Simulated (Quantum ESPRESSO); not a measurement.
Checking a run of Quantum ESPRESSO on TaN (Fm-3m, 2 atoms in the cell). The aim is a self-consistent single point with DFT, PBEsol, plane waves, SSSP 1.1.2 efficiency (PBE) pseudopotentials.

Cell that was meant: a = 3.1123 Å, b = 3.1123 Å, c = 3.1123 Å, α = 60.00°, β = 60.00°, γ = 60.00°.

Part of the input:

```fortran
    ibrav = 0
    nat = 2
    ntyp = 2
    ecutwfc = 22
    ecutrho = 176
    occupations = 'smearing'
    smearing = 'marzari-vanderbilt'
    degauss = 0.0036749
```

Log, with long lists cut:

```
     Message from routine setup:
     using ibrav=0 with symmetry is DISCOURAGED, use correct ibrav instead
     G-vector sticks info
   [... lines left out ...]
        k(    2) = (   0.0543928   0.0543928  -0.0543928), wk =   0.0072827
        k(    3) = (   0.1087857   0.1087857  -0.1087857), wk =   0.0072827
   [... 81 lines left out ...]

     Dense  grid:     5769 G-vectors     FFT dimensions: (  25,  25,  25)

     Smooth grid:     1989 G-vectors     FFT dimensions: (  18,  18,  18)

     Initial potential from superposition of free atoms

     starting charge      17.9989, renormalised to      18.0000

     negative rho (up, down):  9.945E-02 0.000E+00
     Self-consistent Calculation

     iteration #  1     ecut=    22.00 Ry     beta= 0.50

     negative rho (up, down):  9.860E-02 0.000E+00

     total energy              =    -161.58961482 Ry
     estimated scf accuracy    <       0.34383747 Ry

     iteration #  2     ecut=    22.00 Ry     beta= 0.50

     negative rho (up, down):  9.870E-02 0.000E+00

     total energy              =    -161.68945955 Ry
     estimated scf accuracy    <       0.15362096 Ry

     iteration #  3     ecut=    22.00 Ry     beta= 0.50

     negative rho (up, down):  9.853E-02 0.000E+00

     total energy              =    -161.71656576 Ry
     estimated scf accuracy    <       0.00199716 Ry

   [... 6 blocks of this kind left out ...]

     iteration # 10     ecut=    22.00 Ry     beta= 0.50

     negative rho (up, down):  9.869E-02 0.000E+00

     total energy              =    -161.71683878 Ry
     estimated scf accuracy    <          2.3E-11 Ry

     iteration # 11     ecut=    22.00 Ry     beta= 0.50

     negative rho (up, down):  9.869E-02 0.000E+00
     End of self-consistent calculation

     the Fermi energy is    21.6445 ev

!    total energy              =    -161.71683878 Ry
     estimated scf accuracy    <          6.4E-13 Ry
     smearing contrib. (-TS)   =      -0.00002966 Ry
     internal energy E=F+TS    =    -161.71680912 Ry

     convergence has been achieved in  11 iterations

     negative rho (up, down):  9.869E-02 0.000E+00

     Forces acting on atoms (cartesian axes, Ry/au):

     atom    1 type  1   force =     0.00000000    0.00000000    0.00000000
     atom    2 type  2   force =     0.00000000    0.00000000    0.00000000

     Total force =     0.000000     Total SCF correction =     0.000000

     negative rho (up, down):  9.869E-02 0.000E+00
          total   stress  (Ry/bohr**3)                   (kbar)     P=     -497.91
  -0.00338470  -0.00000000  -0.00000000         -497.91       -0.00       -0.00
  -0.00000000  -0.00338470  -0.00000000           -0.00     -497.91       -0.00
  -0.00000000  -0.00000000  -0.00338470           -0.00       -0.00     -497.91

   JOB DONE.
```

### Question
Can these results be used? Check the input.

### Answer
The run is not sound. The fault is an energy in the wrong unit. A bare number is read in the key's own unit, and eV, Ry (13.6 eV) and Ha (27.2 eV) lie far apart, so the setting ends up far from the one that was meant. To fix it, convert the value to the unit that the key expects. The run converged in 11 iterations without an error; against the sound input the free energy goes up by 811 meV/atom and the pressure goes from -6.42 to -49.79 GPa.

An input that runs soundly differs in these lines (not the only fix; some lines may just follow from the change or write a value another way):
```diff
-    ecutwfc = 22
-    ecutrho = 176
+    ecutwfc = 45
+    ecutrho = 360
```

With that input, the run converged in 15 iterations: free energy E − TS -2201.8923 eV; Fermi level (on the code's own zero) 21.57 eV; pressure -6.42 GPa (DFT, PBEsol, plane waves, SSSP 1.1.2 efficiency (PBE) pseudopotentials).

On the sound input: the starting cell comes from a database of computed structures (which also holds hypothetical and non-ambient phases and stackings), without a prior relaxation at this level. Its lattice was rescaled by a random factor within 2.5 % of one. Spin polarisation is off. With a pressure of about -6 GPa the cell is away from its equilibrium volume at this level.
